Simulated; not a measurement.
Consider a periodic stack without vacuum, fcc Al (0 0 1) on litharge SnO (0 0 1) (film strained to the substrate, started from cuts of the bulks and a machine-learned relaxation; slabs O30Sn20 and Al54, which can lie off the formulas): substrate slab O30Sn20, film Al54, surface cells [[-2, 1], [-1, -2]] and [[3, 0], [3, 3]], film strained by +0.9 and +0.9 %, outermost planes O/O and Al/Al as cut, which need not be the usual terminations and can put a slab off its formula. Its start:

```xyz
104
Lattice="8.6492 0.0001 0.0239 -0.0013 8.6416 0.3638 0.9294 -1.3827 25.7478" Properties=species:S:1:pos:R:3 pbc="T T T"
O      5.7567     4.3536    -0.3449
O      5.6548     1.2303    -0.5748
O      1.3926     2.7308     1.6311
O      1.2077     6.8974     0.2001
O      8.6552     4.4315    -0.2604
O      4.6814     7.1947     0.0106
O      7.0790     2.6639     1.4361
O      2.9736     4.8243     0.0049
O      4.0513     2.5241     1.2546
O      8.2767     0.4217    -0.0564
O      4.7041     4.2175     6.5102
O      6.4814     0.7278     6.4735
O      1.3350     2.5144     6.4732
O      3.0307     7.7005     6.7822
O      8.1777     5.9762     6.5627
O      5.5952     6.8324     6.6613
O      7.3631     3.3254     6.4385
O      2.1268     5.1488     6.6088
O      3.9185     1.5977     6.5643
O      9.0919    -0.0849     6.3297
Sn     3.8868     5.9804     5.4590
Sn     5.6063     2.5797     5.2687
Sn     9.0703     4.2914     5.3465
Sn     2.2027     0.8509     5.2487
Sn     7.3286     7.7371     5.5365
Sn     6.5391     5.4933     3.0890
Sn     7.4639     0.1580     2.1624
Sn     3.1026     4.3970     2.2696
Sn     4.5401    -1.0706     1.8399
Sn     0.6940     6.3839     2.3162
O      5.3554     5.2054    13.4448
O      6.1625     1.9693    13.2063
O      0.7845     2.6688    13.0397
O      1.6370    -0.0411    12.9659
O      6.9115     7.4361    13.4196
O      4.4071     8.8733    13.6639
O      7.4056     4.2658    12.1417
O      0.3037     6.1666    13.4055
O      3.3221     2.7123    13.4358
O      7.8682     0.8132    11.8804
Sn     2.5021     6.2826    11.2254
Sn     4.7376     4.3647    11.4896
Sn     8.4602     5.6252    10.3391
Sn     2.2525     1.7043    11.7314
Sn     5.2038    -1.2378    10.1987
Sn     6.4840     5.0138     7.7190
Sn     8.2404     1.6175     7.6152
Sn     3.0054     3.3566     7.7216
Sn     4.7784    -0.1651     7.4699
Sn     1.2512     6.7872     7.7882
Al     8.4656     7.0641    16.7478
Al     2.6878     7.0354    16.8097
Al     8.5184     1.2785    16.4421
Al     5.5759     7.0456    16.7074
Al     2.7178     1.2008    16.4258
Al     8.3321     4.1401    16.3534
Al     5.5915     1.2756    16.6265
Al     2.7788     4.1940    16.6721
Al     5.5935     4.1445    16.6115
Al     6.0579     0.2486    12.4070
Al    -0.0158    -0.6812    12.6309
Al     7.7393     2.5390    12.5871
Al     2.9901    -0.5704    14.0455
Al     1.8123     3.0010    14.4646
Al     7.1475     5.5835    13.4301
Al     4.6824     1.8329    14.2072
Al     1.3658     5.7135    14.7790
Al     4.1508     5.5887    14.7193
Al     8.5453     6.8377    20.7016
Al     2.7141     6.8370    20.7042
Al     8.5763     1.1185    20.3282
Al     5.5713     6.8092    20.6774
Al     2.7208     1.1381    20.3701
Al     8.4934     4.0330    20.5384
Al     5.5192     1.1275    20.3270
Al     2.7557     4.0061    20.5515
Al     5.6256     4.0202    20.5679
Al     7.0458    -0.2552    18.4321
Al     1.2812    -0.2495    18.3692
Al     7.0621     2.6845    18.5051
Al     4.1172    -0.2587    18.4089
Al     1.2570     2.7001    18.4351
Al     7.0324     5.5344    18.6189
Al     4.1241     2.6805    18.5192
Al     1.2158     5.5229    18.6076
Al     4.1827     5.5305    18.6839
Al     8.1303     7.9713    24.7218
Al     2.1710     7.2051    25.3815
Al     9.4683     2.2395    27.1115
Al     5.4579     7.2580    24.6979
Al     3.5058     0.2264    26.6874
Al     8.1801     3.4124    24.3810
Al     6.5405     1.3251    26.2295
Al     2.4094     4.0564    24.9341
Al     5.3533     4.1722    24.9819
Al     7.0256    -0.3834    22.0405
Al     1.3130    -0.4314    22.3525
Al     7.0620     2.3856    22.2334
Al     4.0932    -0.3643    22.3478
Al     1.3245     2.4512    22.3865
Al     7.0911     5.4273    22.7517
Al     4.1483     2.4794    22.4714
Al     1.3149     5.3139    22.6717
Al     4.1917     5.2935    22.6621
```

The start was prepared with a machine-learned potential and 19 earlier steps of this PBE relaxation, and the result is one local minimum, with the in-plane cell held and forces under 0.04 eV/Å; the film can end far from its bulk form.

Computed with PBE (plane waves to 420 eV, PAW). Scalar-relativistic, without spin–orbit coupling; the runs are not spin-polarised. Its k-point mesh 3×3×1, Fermi–Dirac width 0.05 eV.

Predict the relaxed interface.

The interface area comes out as 74.8 Å². The period is 26.67 Å. The heights between the outermost atoms of the two slabs at the two interfaces are -2.37 and -1.89 Å (negative: the slabs interpenetrate). The Al–O contacts across the interfaces within 1.22 times the sum of covalent radii is 49, mean 1.83 Å and the Al–Sn contacts across the interfaces within 1.22 times the sum of covalent radii comes out as 7, mean 2.92 Å.
